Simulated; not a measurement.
Computed paths: C-vacancy pair in zinc-blende BN, neutral cell

Consider C-vacancy pair (C on one host N site, one N site vacant) in zinc-blende BN, neutral cell. Calculation: PBE, PAW (plane waves to 420 eV).

64-site cell at the relaxed PBE lattice, a 2×2×2 k-point mesh shifted by half a step, smearing 0.01 eV, spin-restricted, no finite-size correction. Static, classical nuclei. The charge state is imposed; whether it is stable for some Fermi level was not computed. Forms of the defect that were not tried may lie lower.

Barriers: single points on a 3×3×3 k-point mesh shifted by half a step at the bands' geometries.

| Route | Start site over the lowest site run (eV) | Hop (Å) | Forward barrier (eV) | Backward barrier (eV) | Neighbours at the start | Neighbours at the saddle | Saddle order | Forward, on the band's own sampling (eV) |
|---|---|---|---|---|---|---|---|---|
| a nearby N atom hops onto the vacant site (C-vacancy distance between ideal sites 2.56 → 5.13 Å) | 0.00 | 2.50 | 6.94 | 6.76 | B at 1.53, 2 B at 1.57, B at 1.59 Å | B at 1.44, B at 1.76, B at 1.82, B at 2.02, B at 2.03; N at 2.14 Å | not checked | 6.94 |
| a nearby N atom hops onto the vacant site (C-vacancy distance between ideal sites 2.56 → 4.44 Å) | 0.00 | 2.52 | 7.00 | 6.72 | B at 1.53, 2 B at 1.57, B at 1.59 Å | B at 1.44, B at 1.73, B at 1.77, B at 2.07, B at 2.08; N at 2.13 Å | not checked | 7.00 |

Paths come from CI-NEB runs. Of the routes that converged and passed our checks, the lowest saddle point lies 6.94 eV above the lowest of the sites run (a nearby N atom hops onto the vacant site (C-vacancy distance between ideal sites 2.56 → 5.13 Å)); other sites, such as split forms, and other routes may lie lower.  A further band (direct exchange of C with the vacancy (C-vacancy distance between ideal sites 2.56 Å throughout), 2.51 Å) gave 7.62 eV forward on its own sampling, 7.62 eV above the lowest site run, but spin polarisation lowers one of its points, so it is not taken as a result.

The whole set of runs took roughly 1.8 core-hours.
